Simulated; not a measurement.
O vacancy (broken-bond start) in beta Ga2O3: one set of geometries, relaxed with PBE, evaluated (PAW, plane waves to 420 eV, 500 eV under r2SCAN) with PBE, r2SCAN.

Details: 120-site cell; 2×2×2 shifted k-points; start: the O(2) site; a neighbour pushed 0.95 Å away from the vacancy; energies good to tenths of an eV; relaxed from one start, so a lower configuration may exist; flagged in the runs: a host whose relaxation on this sampling wasn't shown to rest.

| quantity | PBE | r2SCAN |
|---|---|---|
| host gap (eV) | 2.01 | 2.65 |
| ε(+2/+1) above the VBM (eV) | not bound | 2.31 |
| ε(+1/0) above the VBM (eV) | not bound | 1.99 |
| carrier at charge +1 | electron in a host band | bound |
| neutral formation energy against O2 molecule in a box (eV) | 4.26 | 5.00 |

PBE narrows the gap by 0.64 eV against r2SCAN, the highest level run.

"Not bound" means that at charge +1 the carrier spreads over host band states in this cell, so that neither level involving this charge is given; it doesn't say that the neutral vacancy's electrons are unbound; a shallow level, bound over tens of ångströms, can't be resolved here.

At charge +1, PBE puts the electron in a host band where r2SCAN binds it at the vacancy.

The program is a code for electronic structure.
